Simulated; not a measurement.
Bader charge (e) of the atoms of the slab's upper half, from the top down, for the (110) surface of zinc-blende InAs in its 1x1 cell (cut with top plane As + In, bottom plane As + In), outermost plane spacing 2.19 Å in the ideal cut.

Method: PBE (plane waves to 420 eV, PAW).

Slab: 12 atoms, As6In6, 10.9 Å thick at the start; k 6x4x1, smearing 0.025 eV, dipole-corrected; all atoms relaxed; held to the start's symmetry, so lower structures may exist; no spin, no spin-orbit, no U.

```csv
atom,depth (Å),Bader charge (e)
As11,0.00,-0.60
In12,0.77,0.66
In10,2.33,0.70
As9,2.50,-0.74
As7,4.58,-0.74
In8,4.71,0.72
```
